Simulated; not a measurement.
A 95-atom cell of Hf on the Al site + N vacancy in wurtzite AlN, charge 0, off equilibrium (a step of a relaxation). Level of theory: PBE, PAW (plane waves to 420 eV). 2×2×2 shifted k-points, spin-polarised from a moment of 2 μB. The relaxation began from host sites, with small random moves.

```
95
Lattice="9.391 0.000 0.000 0.000 10.844 0.000 0.000 0.000 10.036" Properties=species:S:1:pos:R:3 pbc="T T T"
Hf     0.001     1.813     5.194
Al    -0.001     3.636     2.472
Al     1.581     0.895     2.473
Al     1.587     4.568     5.017
N      0.001     1.808     1.916
N     -0.003     3.759     4.377
N      1.679     0.831     4.378
N      1.570     4.522     1.890
Al     0.001     1.810    10.018
Al    -0.004     3.612     7.498
Al     1.553     0.908     7.504
Al     1.569     4.522    10.014
N     -0.001     3.614     9.424
N      1.564     0.904     9.428
N      1.579     4.553     6.926
Al     0.000     7.234     5.005
Al     0.002     9.036     2.493
Al     1.568     6.328     2.494
Al     1.591     9.896     5.018
N      0.001     7.229     1.906
N      0.001     9.040     4.410
N      1.578     6.354     4.407
N      1.566     9.934     1.890
Al    -0.001     7.230    10.029
Al     0.000     9.040     7.514
Al     1.567     6.346     7.521
Al     1.566     9.934    10.014
N     -0.002     7.236     6.919
N      0.000     9.033     9.427
N      1.565     6.331     9.431
N      1.587     9.908     6.930
Al     3.168     1.804     5.018
Al     3.129     3.616     2.495
Al     4.697     0.906     2.492
Al     4.694     4.514     5.005
N      3.135     1.811     1.891
N      3.125     3.612     4.414
N      4.700     0.902     4.404
N      4.696     4.516     1.903
Al     3.133     1.812    10.017
Al     3.126     3.615     7.511
Al     4.694     0.891     7.530
Al     4.693     4.517    10.025
N      3.155     1.805     6.927
N      3.131     3.615     9.424
N      4.696     0.900     9.437
N      4.694     4.515     6.918
Al     3.143     7.227     5.010
Al     3.132     9.033     2.494
Al     4.695     6.322     2.495
Al     4.695     9.938     5.004
N      3.132     7.228     1.899
N      3.147     9.017     4.406
N      4.695     6.314     4.410
N      4.695     9.941     1.908
Al     3.132     7.227    10.026
Al     3.145     9.025     7.524
Al     4.695     6.317     7.519
Al     4.696     9.939    10.032
N      3.141     7.226     6.923
N      3.135     9.035     9.434
N      4.696     6.323     9.431
N      4.696     9.937     6.919
Al     6.229     1.808     5.021
Al     6.261     3.616     2.495
Al     7.812     0.894     2.471
Al     7.801     4.568     5.021
N      6.259     1.812     1.891
N      6.266     3.613     4.413
N      7.717     0.833     4.376
N      7.819     4.524     1.887
Al     6.259     1.810    10.016
Al     6.261     3.615     7.512
Al     7.839     0.914     7.501
Al     7.820     4.523    10.011
N      6.232     1.805     6.929
N      6.257     3.615     9.424
N      7.830     0.905     9.426
N      7.805     4.562     6.931
Al     6.247     7.226     5.011
Al     6.259     9.033     2.493
Al     7.824     6.329     2.494
Al     7.803     9.897     5.017
N      6.258     7.229     1.902
N      6.245     9.018     4.405
N      7.812     6.354     4.407
N      7.826     9.934     1.891
Al     6.258     7.229    10.028
Al     6.248     9.029     7.524
Al     7.820     6.351     7.525
Al     7.826     9.935    10.013
N      6.248     7.230     6.922
N      6.256     9.036     9.434
N      7.825     6.333     9.434
N      7.808     9.911     6.929
```

**Question.** Which atoms (counted from 1) feel the largest forces, and how much energy is released by the end of this relaxation?

**Answer.** 
```tsv
atom	Fx	Fy	Fz	size (eV/Å)
N7	-0.36	0.22	0.07	0.43
N70	0.35	0.21	0.10	0.42
N6	0.02	-0.40	0.09	0.41
Al11	-0.01	-0.02	-0.22	0.22
Al74	0.01	-0.07	-0.21	0.22
Al10	0.01	0.01	-0.17	0.17
```
Relaxation lowers the energy by 0.024 eV.
